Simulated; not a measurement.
A stack in vacuum: 3 layers of silicene, held by symmetry at antiparallel, shifted by (1/3,2/3) (facing atoms over hollows or bridges; silicene a predicted or substrate-bound sheet, here free).

Computed with PBE+D3(BJ) (plane waves to 420 eV, PAW). Scalar-relativistic, without spin–orbit coupling. Its k-point mesh 12×12×1, Fermi–Dirac width 0.05 eV. A dipole correction is on. Only the atoms' heights relax, in a cell fixed at 3.85 Å in the plane, so the stack needn't be stable against sliding or rebonding.

Predict its spacing.


| Quantity | Result |
|---|---|
| gap between facing atomic planes | 2.46, 2.48 Å |
| step of the vacuum level across the stack (top less bottom) | -0.30 eV |
| work functions of the lower and upper faces | 4.79 and 4.49 eV |
